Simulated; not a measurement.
DFT, PBE, plane waves, the program's default PAW files: bcc W, 2 atoms. Basis and mesh were picked for this test and aren't claimed converged.

```
Quantity                                                Result
-----------------------------  -------------------------------
cell                           3.17, 3.17, 3.17 Å; 90, 90, 90°
task                                              single point
k mesh                                                16×16×16
hamiltonian.xc                                             pbe
kind of files                                              paw
scf.occupations.method                             fermi_dirac
scf.occupations.width                                   0.1 eV
output.forces                                             true
accuracy                                      medium (default)
basis.precision                                 auto (default)
basis.xc_grid                                      2 (default)
scf.eigensolver.kind                            auto (default)
scf.mixing.algorithm                            auto (default)
scf.mixing.preconditioner                       auto (default)
scf.convergence.dr2_threshold                  1e-07 (default)
scf.lower_state_search                         light (default)
k-points after symmetry                                    165
bands at the start                                          18
electrons                                                   28
plane waves at Γ                                           619
cutoff (eV)                                                420
FFT grid                                              24×24×24
symmetry operations                                         96
```

Machine: one whole node, Arm Neoverse V2, 96 cores on 1 socket, no SMT, 1 L3 cache group.

Each set of copies ran two to five times on the otherwise empty node; times are medians from launch to the last exit. Unless noted, each process is bound to its own block of adjacent cores. The times hold for this build (release build for Arm (Neoverse V2), one process with threads). Scratch files lie in a memory file system.

Ways to fill 88 cores (the node offers 329 GiB):
- 88 threads, --max-ram 200GiB
- 22 copies of 4 threads, --max-ram 10240MiB
- 44 copies of 2 threads, --max-ram 5120MiB
- 88 copies of 1 thread, --max-ram 2560MiB
- 8 copies of 11 threads, --max-ram 30720MiB
- 2 copies of 44 threads, --max-ram 122880MiB
- 11 copies of 8 threads, --max-ram 21504MiB
- 4 copies of 22 threads, --max-ram 61440MiB

Q: For throughput over a long queue of such jobs, how should the node be filled?

A: 88 copies of 1 thread, --max-ram 2560MiB: 60000 jobs an hour; within 8 % of it: 44 copies of 2 threads, --max-ram 5120MiB. At the low end 88 threads, --max-ram 200GiB gives 9900.

```
way                                          time till all copies end  jobs an hour  memory in all, scratch files included
-------------------------------------------  ------------------------  ------------  -------------------------------------
88 copies of 1 thread, --max-ram 2560MiB                        5.3 s         60000                                 12 GiB
44 copies of 2 threads, --max-ram 5120MiB                       2.7 s         58000                                6.5 GiB
22 copies of 4 threads, --max-ram 10240MiB                      1.4 s         55000                                3.6 GiB
11 copies of 8 threads, --max-ram 21504MiB                     0.80 s         49000                                2.1 GiB
8 copies of 11 threads, --max-ram 30720MiB                     0.63 s         45000                                1.7 GiB
4 copies of 22 threads, --max-ram 61440MiB                     0.42 s         34000                                1.1 GiB
2 copies of 44 threads, --max-ram 122880MiB                    0.36 s         20000                               0.69 GiB
88 threads, --max-ram 200GiB                                   0.36 s          9900                               0.67 GiB
```

Keys are those of the program.
